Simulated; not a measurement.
Starting structure for a constructed model of the (100) surface of fcc Ir, a layer of Mn in place of the second plane (bottom of the slab: a bare face, its two planes held).

```xyz
6
Lattice="2.7372 0.0000 0.0000 0.0000 2.7372 0.0000 0.0000 0.0000 26.0000" Properties=species:S:1:pos:R:3 pbc="T T T"
Ir     1.3686     1.3686     8.1733
Ir     0.0000     0.0000    10.1088
Ir     1.3686     1.3686    12.0443
Ir     0.0000     0.0000    13.9797
Mn     1.3686     1.3686    15.9032
Ir     0.0000     0.0000    17.8267
```

All values below come from PBE (plane waves to 420 eV, PAW).

Set-up: 6 atoms, 9.7 Å thick at the start (thin: gaps and levels are the slab's own); mesh 14x14x1; 0.1 eV smearing; dipole correction on; 2 atoms held, the rest relaxed; held to the start's symmetry, so lower structures may exist; spin-polarised, no spin-orbit, no U. Held atoms (counted from 1): 1, 2.

Q: Which atoms move most when this structure relaxes, how far, and what energy is gained?

A: the energy falls by 0.25 eV. The run ends with a moment of 2.3 μB a cell. With one Mn a cell, all Mn moments are parallel; antiferromagnetic order within the layer, which could be lower and relax differently, was not tried. It is one candidate, not shown to be the stable structure of the face. Moves over a fifth of the largest (Å, atoms counted from 1):

```json
[
 {"atom": "Ir6", "Δx": "0.00", "Δy": "0.00", "Δz": "-0.36"},
 {"atom": "Mn5", "Δx": "0.00", "Δy": "0.00", "Δz": "-0.08"}
]
```

Path of the relaxation:

```csv
step,E − E_final (eV),largest force component (eV/Å)
1,0.255,1.377
2,0.037,0.424
3,0.001,0.099
4,0.000,0.016
5,0.000,0.017
```
